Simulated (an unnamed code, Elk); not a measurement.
An unnamed-code input for a self-consistent single point of LaNi2 (Fd-3m, 6 atoms in the cell) (DFT, PBEsol, plane waves, PAW files made with PBE):

Unnamed-code input:
```yaml
crystal:
  lattice:
    - [0.00000000, 3.65314500, 3.65314500]
    - [3.65314500, 0.00000000, 3.65314500]
    - [3.65314500, 3.65314500, 0.00000000]
  atoms:
    - { symbol: La, position_ang: [5.47971750, 5.47971750, 5.47971750] }
    - { symbol: La, position_ang: [3.65314500, 3.65314500, 3.65314500] }
    - { symbol: Ni, position_ang: [2.73985875, 2.73985875, 0.91328625] }
    - { symbol: Ni, position_ang: [2.73985875, 0.91328625, 2.73985875] }
    - { symbol: Ni, position_ang: [0.91328625, 0.91328625, 0.91328625] }
    - { symbol: Ni, position_ang: [0.91328625, 2.73985875, 2.73985875] }
kpoints:
  mp_grid: { grid: [8, 8, 8] }
hamiltonian:
  xc: pbesol
  pseudopotentials: { paw: { folder: ./paw }, kind: paw }
scf:
  occupations: { method: gaussian, width: 0.272 }
output:
  forces: true
  eigenvalues: true
  stress: true
```

**Question.** Write the same self-consistent energy calculation, leaving out the forces and stress, as an input for Elk.

**Answer.** One input that does it (others would too):

```
tasks
  0

xctype
  22

rgkmax
  7.5

gmaxvr
  16.0

nxlo
  2

lorbcnd
  .true.

lmaxi
  3

stype
  0

swidth
  0.00999582

scale
  9.762943486

avec
    0.0000000000    0.7071067812    0.7071067812
    0.7071067812    0.0000000000    0.7071067812
    0.7071067812    0.7071067812    0.0000000000

atoms
  2   : nspecies
  'La.in'   : spfname
  2   : natoms; atposl, bfcmt below
  0.7500000000  0.7500000000  0.7500000000    0.0 0.0 0.0
  0.5000000000  0.5000000000  0.5000000000    0.0 0.0 0.0
  'Ni.in'   : spfname
  4   : natoms; atposl, bfcmt below
  0.1250000000  0.1250000000  0.6250000000    0.0 0.0 0.0
  0.1250000000  0.6250000000  0.1250000000    0.0 0.0 0.0
  0.1250000000  0.1250000000  0.1250000000    0.0 0.0 0.0
  0.6250000000  0.1250000000  0.1250000000    0.0 0.0 0.0

ngridk
  8 8 8
```

Basis settings and potentials, where a program has them, do not carry over. This input uses DFT, PBEsol, all-electron FP-LAPW, Elk's shipped species files, APW+lo basis with extra local orbitals.

The starting cell comes from a database of computed structures (which also holds hypothetical and non-ambient phases and stackings), without a prior relaxation at this level.
